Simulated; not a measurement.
Take PtSe₂ in the CdI2 type structure (space group P-3m1, No. 164; a = 3.7307 Å, c = 5.2561 Å; layered, stacked along the Cartesian z axis) as the base.

Computed with an electronic-structure code, r2SCAN+rVV10, PAW, cutoff 500 eV, no spin-orbit coupling.

For the base:

The lattice parameter a comes out as 3.731 Å and the c/a ratio comes out as 1.409. The band gap is zero.

One thing is altered: cell and atoms relaxed at a pressure of 9 GPa.

Estimate the effect on the lattice parameter a, c/a ratio and band gap.

The lattice parameter a shrinks by 0.0233 Å to 3.707 Å; the c/a ratio falls by 0.166 (1.409 → 1.243); the band gap remains zero.

Spin-orbit coupling, missing from the scalar runs, can matter with Pt. Load acts through the strain it causes; cell and atoms are relaxed under it. Whether these cells are dynamically stable was not tested. No other phases were tried under pressure. The final runs are not spin-polarised. The zero gap fits bulk PtSe2, a semimetal: its bands overlap by about 0.2 eV in the base and 1.0 eV at 9 GPa.
